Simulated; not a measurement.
Base system: BAs in the zinc blende structure (space group F-43m, No. 216).

```xyz
2
Lattice="0.0000 2.4046 2.4046 2.4046 0.0000 2.4046 2.4046 2.4046 0.0000" Properties=species:S:1:pos:R:3 pbc="T T T"
B      0.0000     0.0000     0.0000
As     1.2023     1.2023     1.2023
```

Cartesian axes are those of the cell as printed.

All numbers come from Kohn–Sham DFT with the PBE functional, run with PAW and 420 eV plane waves, no SOC.

Base values:

- Valence-band top at Γ: 0.00, 0.00, 0.00 eV
- Smallest direct gap: 3.26 eV

The change: tensile biaxial strain of 3.00 % in the plane normal to [001], as in epitaxy on a mismatched substrate; the out-of-plane cell vector and the atoms relax.

Question: Estimate the effect on the out-of-plane strain, valence-band top at Γ and smallest direct gap.

Answer: The out-of-plane strain comes out as -1.43 %; the valence-band top at Γ (three highest levels, from the VBM) changes from 0.00, 0.00, 0.00 eV to 0.00, -0.39, -0.39 eV; the smallest direct gap drops by 0.491 eV (3.26 eV → 2.76 eV).

Stability against distortions was not tested.
